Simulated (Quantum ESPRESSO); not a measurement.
**Input and output of a self-consistent single point for BaSrI4 (Cmc2_1, 12 atoms in the cell) (Quantum ESPRESSO)**

Method of the run: LDA (PZ), GBRV 1.5 ultrasoft (LDA) pseudopotentials (plane waves; Quantum ESPRESSO).

This input was run:

```fortran
&CONTROL
  calculation = 'scf'
  prefix = 'basri4'
  outdir = './work'
  pseudo_dir = './'
  verbosity = 'high'
  tprnfor = .true.
  tstress = .true.
/
&SYSTEM
  ibrav = 0
  celldm(1) = 23.0733016707
  nat = 12
  ntyp = 3
  ecutwfc = 40
  ecutrho = 200
  occupations = 'fixed'
  nbnd = 52
/
&ELECTRONS
  conv_thr = 1.0d-9
/
ATOMIC_SPECIES
Ba   137.3270  ba_lda_v1.uspp.F.UPF
Sr    87.6200  sr_lda_v1.uspp.F.UPF
I    126.9045  i_lda_v1.uspp.F.UPF
ATOMIC_POSITIONS {alat}
Ba    0.2604668348   -0.6029053863    0.0702609992
Ba    0.2604668348    0.6029053863    0.4101787506
Sr    0.2604668348   -0.1632438310    0.0036371199
Sr    0.2604668348    0.1632438310    0.3435548713
I     0.2604668348   -0.7743751308    0.3059191779
I     0.2604668348    0.7743751308    0.6458369293
I     0.2604668348   -0.0868934516    0.4245708682
I     0.2604668348    0.0868934516    0.0846531168
I     0.2604668348   -0.3436732558    0.2113200677
I     0.2604668348    0.3436732558    0.5512378191
I     0.2604668348   -0.4047496974    0.5413122207
I     0.2604668348    0.4047496974    0.2013944693
K_POINTS {automatic}
3 3 3  0 0 0
CELL_PARAMETERS {alat}
   0.2604668348    -0.9654827953     0.0000000000
   0.2604668348     0.9654827953     0.0000000000
   0.0000000000     0.0000000000     0.6798355028
```

Output (repeated stretches shortened):

```
     Message from routine setup:
     using ibrav=0 with symmetry is DISCOURAGED, use correct ibrav instead
     G-vector sticks info
     --------------------
     sticks:   dense  smooth     PW     G-vecs:    dense   smooth      PW
     Sum        4255    3413    951               200641   143599   21311

     bravais-lattice index     =            0
     lattice parameter (alat)  =      23.0733  a.u.
     unit-cell volume          =    4200.1040 (a.u.)^3
     number of atoms/cell      =           12
     number of atomic types    =            3
     number of electrons       =        96.00
     number of Kohn-Sham states=           52
     kinetic-energy cutoff     =      40.0000  Ry
     charge density cutoff     =     200.0000  Ry
     scf convergence threshold =      1.0E-09
     mixing beta               =       0.7000
     number of iterations used =            8  plain     mixing
     Exchange-correlation= SLA  PZ   NOGX NOGC
                           (   1   1   0   0   0   0   0)

     crystal axes: (cart. coord. in units of alat)
               a(1) = (   0.260467  -0.965483   0.000000 )
               a(2) = (   0.260467   0.965483   0.000000 )
               a(3) = (   0.000000   0.000000   0.679836 )

     reciprocal axes: (cart. coord. in units 2 pi/alat)
               b(1) = (  1.919630 -0.517876  0.000000 )
               b(2) = (  1.919630  0.517876 -0.000000 )
               b(3) = ( -0.000000  0.000000  1.470944 )

     ./ba_lda_v1.uspp.F.UPF
     Pseudo is Ultrasoft + core correction, Zval = 10.0
     Using radial grid of  907 points,  7 beta functions with:
     Q(r) pseudized with  6 coefficients,  rinner =    1.700   1.700   1.700
                                                       1.700   1.700   1.700
                                                       1.700

     ./sr_lda_v1.uspp.F.UPF
     Pseudo is Ultrasoft + core correction, Zval = 10.0
   [... lines left out ...]
        10        I      tau(  10) = (  0.3220200  0.6779800  0.8108400  )
        11        I      tau(  11) = (  0.7096100  0.2903900  0.7962400  )
        12        I      tau(  12) = (  0.2903900  0.7096100  0.2962400  )

     number of k points=     8
                       cart. coord. in units 2pi/alat
        k(    1) = (   0.0000000   0.0000000   0.0000000), wk =   0.0740741
        k(    2) = (   0.0000000   0.0000000   0.4903147), wk =   0.1481481
        k(    3) = (   0.6398767   0.1726252   0.0000000), wk =   0.2962963
        k(    4) = (   0.6398767   0.1726252   0.4903147), wk =   0.5925926
        k(    5) = (   1.2797535   0.0000000   0.0000000), wk =   0.1481481
        k(    6) = (   1.2797535   0.0000000   0.4903147), wk =   0.2962963
        k(    7) = (  -0.0000000  -0.3452504   0.0000000), wk =   0.1481481
        k(    8) = (  -0.0000000  -0.3452504   0.4903147), wk =   0.2962963

     Dense  grid:   200641 G-vectors     FFT dimensions: ( 108, 108,  72)

     Smooth grid:   143599 G-vectors     FFT dimensions: (  96,  96,  64)

     Initial potential from superposition of free atoms

     starting charge      95.9198, renormalised to      96.0000

     negative rho (up, down):  3.254E-01 0.000E+00
     Self-consistent Calculation

     iteration #  1     ecut=    40.00 Ry     beta= 0.70
     Davidson diagonalization with overlap

---- Real-time Memory Report at c_bands before calling an iterative solver
          1210 MiB given to the printing process from OS
           321 MiB allocation reported by mallinfo(arena+hblkhd)
------------------
     ethr =  1.00E-02,  avg # of iterations =  2.0

     Threshold (ethr) on eigenvalues was too large:
     Diagonalizing with lowered threshold

     Davidson diagonalization with overlap

---- Real-time Memory Report at c_bands before calling an iterative solver
          1425 MiB given to the printing process from OS
           353 MiB allocation reported by mallinfo(arena+hblkhd)
------------------
     ethr =  2.68E-04,  avg # of iterations =  2.9

     negative rho (up, down):  3.181E-01 0.000E+00

     total energy              =    -800.01444060 Ry
     estimated scf accuracy    <       0.23894524 Ry

     iteration #  2     ecut=    40.00 Ry     beta= 0.70
     Davidson diagonalization with overlap

   [... lines left out ...]
     estimated scf accuracy    <       0.00144623 Ry

   [... 6 blocks of this kind left out ...]

     iteration # 10     ecut=    40.00 Ry     beta= 0.70
     Davidson diagonalization with overlap

---- Real-time Memory Report at c_bands before calling an iterative solver
          1468 MiB given to the printing process from OS
           400 MiB allocation reported by mallinfo(arena+hblkhd)
------------------
     ethr =  3.37E-12,  avg # of iterations =  5.6

     negative rho (up, down):  3.161E-01 0.000E+00

     total energy              =    -800.08985990 Ry
     estimated scf accuracy    <          1.8E-09 Ry

     iteration # 11     ecut=    40.00 Ry     beta= 0.70
     Davidson diagonalization with overlap

---- Real-time Memory Report at c_bands before calling an iterative solver
          1468 MiB given to the printing process from OS
           400 MiB allocation reported by mallinfo(arena+hblkhd)
------------------
     ethr =  1.92E-12,  avg # of iterations =  2.0

     negative rho (up, down):  3.161E-01 0.000E+00
     End of self-consistent calculation

          k = 0.0000 0.0000 0.0000 ( 17903 PWs)   bands (ev):

   -32.2579 -32.2578 -25.5143 -25.5134 -14.3318 -14.3313 -14.3249 -14.3120
   -14.2996 -14.2874 -10.7606 -10.6925 -10.6506 -10.6191 -10.5956 -10.5848
    -9.5667  -9.3360  -9.2588  -9.2041  -9.0807  -9.0692  -8.8300  -8.7826
    -0.5388  -0.2954  -0.1424  -0.1311  -0.0900   0.0707   0.3260   0.3640
     0.3650   0.4771   0.6370   0.7708   0.8870   0.9606   1.0967   1.1609
     1.1976   1.2418   1.3387   1.4581   1.4610   1.5481   1.7083   1.7139
     5.0927   5.6570   5.6619   5.7548

     occupation numbers
     1.0000   1.0000   1.0000   1.0000   1.0000   1.0000   1.0000   1.0000
     1.0000   1.0000   1.0000   1.0000   1.0000   1.0000   1.0000   1.0000
     1.0000   1.0000   1.0000   1.0000   1.0000   1.0000   1.0000   1.0000
     1.0000   1.0000   1.0000   1.0000   1.0000   1.0000   1.0000   1.0000
     1.0000   1.0000   1.0000   1.0000   1.0000   1.0000   1.0000   1.0000
     1.0000   1.0000   1.0000   1.0000   1.0000   1.0000   1.0000   1.0000
     0.0000   0.0000   0.0000   0.0000

          k = 0.0000 0.0000 0.4903 ( 17964 PWs)   bands (ev):

   -32.2579 -32.2578 -25.5141 -25.5136 -14.3317 -14.3314 -14.3229 -14.3171
   -14.2949 -14.2894 -10.7511 -10.7180 -10.6367 -10.6205 -10.5929 -10.5875
    -9.4947  -9.3875  -9.2312  -9.2278  -9.0940  -9.0719  -8.8237  -8.8000
    -0.2945  -0.2007  -0.1370  -0.1194  -0.0406   0.1674   0.2445   0.3190
     0.4429   0.5765   0.6301   0.6530   0.7051   0.8957   1.0334   1.1118
     1.1706   1.2150   1.2463   1.4352   1.4841   1.4865   1.5744   1.6219
     5.5250   5.6054   5.6348   5.6699

     occupation numbers
     1.0000   1.0000   1.0000   1.0000   1.0000   1.0000   1.0000   1.0000
     1.0000   1.0000   1.0000   1.0000   1.0000   1.0000   1.0000   1.0000
     1.0000   1.0000   1.0000   1.0000   1.0000   1.0000   1.0000   1.0000
     1.0000   1.0000   1.0000   1.0000   1.0000   1.0000   1.0000   1.0000
     1.0000   1.0000   1.0000   1.0000   1.0000   1.0000   1.0000   1.0000
     1.0000   1.0000   1.0000   1.0000   1.0000   1.0000   1.0000   1.0000
   [... lines left out ...]
     highest occupied, lowest unoccupied level (ev):     1.7693    5.0927
!    total energy              =    -800.08985990 Ry
   [... lines left out ...]

     Forces acting on atoms (cartesian axes, Ry/au):

     atom    1 type  1   force =     0.00000000    0.00575584    0.00488918
     atom    2 type  1   force =     0.00000000   -0.00575584    0.00488918
     atom    3 type  2   force =     0.00000000   -0.00169862   -0.00399498
     atom    4 type  2   force =     0.00000000    0.00169862   -0.00399498
     atom    5 type  3   force =    -0.00000000    0.00655728   -0.00407822
     atom    6 type  3   force =     0.00000000   -0.00655728   -0.00407822
     atom    7 type  3   force =     0.00000000    0.00150750    0.00477588
     atom    8 type  3   force =     0.00000000   -0.00150750    0.00477588
     atom    9 type  3   force =    -0.00000000   -0.00345458   -0.00275954
     atom   10 type  3   force =     0.00000000    0.00345458   -0.00275954
     atom   11 type  3   force =     0.00000000    0.00271379    0.00116768
     atom   12 type  3   force =     0.00000000   -0.00271379    0.00116768

     Total force =     0.019435     Total SCF correction =     0.000013

     negative rho (up, down):  3.161E-01 0.000E+00
          total   stress  (Ry/bohr**3)                   (kbar)     P=      -20.65
  -0.00014196   0.00000000   0.00000000          -20.88        0.00        0.00
   0.00000000  -0.00013916   0.00000000            0.00      -20.47        0.00
   0.00000000   0.00000000  -0.00014009            0.00        0.00      -20.61

   JOB DONE.
```

The run converged in 11 iterations.

The starting cell comes from a database of computed structures (which also holds hypothetical and non-ambient phases and stackings), without a prior relaxation at this level. Spin-orbit coupling is off.

Cost on one core of a shared machine: roughly 9 min.
